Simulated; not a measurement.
# How far PBE and r2SCAN part for KNbO3, K vacancy

Take a 10-atom supercell of KNbO3 in the cubic perovskite structure (space group Pm-3m, No. 221; a = 4.0266 Å) at its relaxed geometry as the base.

(Cell as relaxed with PBE.)

Levels (PAW, earlier PAW set): PBE (420 eV, no SOC); r2SCAN (500 eV, no spin-orbit coupling).

Each level relaxes its own structure.

The change: a neutral K vacancy, atoms relaxed at fixed cell, starting from a slightly rattled geometry.

```csv
quantity,PBE,r2SCAN
largest displacement of a host atom from its site in the perfect cell,0.17 Å,…
pressure,-1.8 GPa,…
```

Q: Predict the r2SCAN column.

A: 
- largest displacement of a host atom from its site in the perfect cell, r2SCAN: 0.16 Å
- pressure, r2SCAN: -2.4 GPa

PBE's pressure lies 0.6 GPa above r2SCAN's. Neither level is exact; r2SCAN is the comparison here, not a measurement.

The magnetic state is the one reached from the starting moments; the real material's order can differ, and small cells can't hold many antiferromagnetic ones. The cell is small, so the values are those of an ordered compound at a high defect concentration; dilute-limit values will differ. The mesh was chosen for an insulator and is coarse for the gapless case. No Hubbard U is applied, and correlation can decide whether such a compound is a metal. Many cubic perovskites are stable only at high temperature; tilts and polar distortions were not tested. This is not the structure that KNbO3 has at room temperature and ambient pressure.
